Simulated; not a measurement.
## GaN (F-43m): band-edge transport data

Data:

```xyz
2
Lattice="0.0000 2.2491 2.2491 2.2491 0.0000 2.2491 2.2491 2.2491 0.0000" Properties=species:S:1:pos:R:3 pbc="T T T"
Ga     0.0000     0.0000     0.0000
N      1.1245     1.1245     1.1245
```

The numbers are results of r2SCAN with spin-orbit coupling, rigid bands (plane waves, PAW), not measurements. Geometry: cell and atoms relaxed with PBEsol.

| Item | Value |
|---|---|
| band gap | 2.17 eV |
| electron conductivity mass (300 K, dilute) | 0.182 mₑ |
| hole conductivity mass (300 K, dilute) | 0.96 mₑ |
| effective density of states N_c (300 K) | 1.9e18 cm⁻³ |
| effective density of states N_v (300 K) | 1.2e20 cm⁻³ |
| density-of-states mass, electrons | 0.178 mₑ |
| density-of-states mass, holes | 2.8 mₑ |
| Seebeck coefficient, n-type 1e19 cm⁻³, 300 K | -106 μV/K |
| best n-type power factor at 300 K for τ = 10 fs (best axis; densities from 1e16 to 1e21 cm⁻³ tried, whether or not they can be reached) | 1.65 μW/(cm·K²) at 1e19 cm⁻³ |
| Seebeck coefficient, p-type 1e19 cm⁻³, 300 K | 434 μV/K |
| best p-type power factor at 300 K for τ = 10 fs (best axis; densities from 1e16 to 1e21 cm⁻³ tried, whether or not they can be reached) | 22 μW/(cm·K²) at 3e20 cm⁻³ |

Rigid bands; masses and Seebeck coefficients take one relaxation time τ for all states and one kind of carrier; polarons and phonon drag are left out. Geometry: cell and atoms relaxed with PBEsol.

GaN (F-43m) is not the form stable at room temperature and pressure; it is a metastable, high-pressure, high- or low-temperature or hypothetical form.
